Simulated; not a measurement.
Consider the following.

Host crystal: hexagonal WC, a metal or without a clear band gap (PBE).

End structure of F on the 1x1 (0001) surface of hexagonal WC (cut with top plane W), one in a 2x2 cell, started at the site 'over C at depth 1.4 Å':

```yaml
crystal:
  lattice:
    - [5.84411, 0.00000, 0.00000]
    - [-2.92206, 5.06115, 0.00000]
    - [0.00000, 0.00000, 28.00000]
  atoms:
    - { symbol: W, position: [0.00000, 0.00000, 0.34912] }
    - { symbol: W, position: [0.00000, 0.50000, 0.34912] }
    - { symbol: W, position: [0.50000, 0.00000, 0.34912] }
    - { symbol: W, position: [0.50000, 0.50000, 0.34912] }
    - { symbol: C, position: [0.33333, 0.16667, 0.39763] }
    - { symbol: C, position: [0.33333, 0.66667, 0.39763] }
    - { symbol: C, position: [0.83333, 0.16667, 0.39763] }
    - { symbol: C, position: [0.83333, 0.66667, 0.39763] }
    - { symbol: W, position: [0.00000, 0.00000, 0.44911] }
    - { symbol: W, position: [0.00000, 0.50000, 0.44911] }
    - { symbol: W, position: [0.50000, 0.00000, 0.44911] }
    - { symbol: W, position: [0.50000, 0.50000, 0.44911] }
    - { symbol: C, position: [0.33333, 0.16667, 0.50035] }
    - { symbol: C, position: [0.33313, 0.66657, 0.50016] }
    - { symbol: C, position: [0.83343, 0.16687, 0.50016] }
    - { symbol: C, position: [0.83343, 0.66657, 0.50016] }
    - { symbol: W, position: [0.99956, 0.99978, 0.55076] }
    - { symbol: W, position: [0.00000, 0.50000, 0.55089] }
    - { symbol: W, position: [0.50022, 0.99978, 0.55076] }
    - { symbol: W, position: [0.50022, 0.50044, 0.55076] }
    - { symbol: C, position: [0.33333, 0.16667, 0.60290] }
    - { symbol: C, position: [0.33341, 0.66671, 0.60262] }
    - { symbol: C, position: [0.83329, 0.16659, 0.60262] }
    - { symbol: C, position: [0.83329, 0.66671, 0.60262] }
    - { symbol: W, position: [0.99216, 0.99608, 0.65087] }
    - { symbol: W, position: [0.00000, 0.50000, 0.65090] }
    - { symbol: W, position: [0.50392, 0.99608, 0.65087] }
    - { symbol: W, position: [0.50392, 0.50784, 0.65087] }
    - { symbol: F, position: [0.33333, 0.16667, 0.70115] }
```

Set-up: 29 atoms, 8.4 Å thick at the start under the adsorbate (thin: gaps and levels are the slab's own); mesh 6x6x1; 0.1 eV smearing; dipole correction on; 12 atoms held, the rest relaxed; start symmetry kept, larger cells not searched; no spin, no spin-orbit, no U, no dispersion correction. At the end it is bonded to 3 W. In PBE it is, or lies within 0.03 eV of, the lowest of the starts that converged.

A negative adsorption energy means that the adsorbate is more stable on the surface than in its reference.

### Question
Predict the adsorption energy against ½ F2(g) from PBE run with an electronic-structure code.

### Answer
-3.79 eV

### Question
Give the work function of the top face at the level PBE.

### Answer
4.40 eV

### Question
Estimate the change of the step from the bottom to the top vacuum level, against the clean slab that PBE returns for this input.

### Answer
-0.48 eV

### Question
Estimate the change of the work function that PBE returns for this input.

### Answer
-0.49 eV
